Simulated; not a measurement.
Consider InAgTe2 in the chalcopyrite structure (space group I-42d, No. 122; a = 6.4319 Å, c = 12.7658 Å). Axes: x, y, z lie along a, b, c of the conventional cell.

All numbers come from PBEsol, scalar-relativistic without spin-orbit coupling.

One thing is altered: uniaxial strain ε_zz = −3.00 %, all other strain components held at zero; the atoms relax in the strained cell.

**Question.** How does this affect the stress?

**Answer.** The stress (xx, yy, zz, yz, xz, xy; compression positive) amounts to (1.28, 1.28, 1.75, 0.00, 0.00, 0.00) GPa.

**Question.** How does this affect the energy relative to the base?

**Answer.** The energy grows by 5.3 meV/atom.

No phonon test of stability was made.
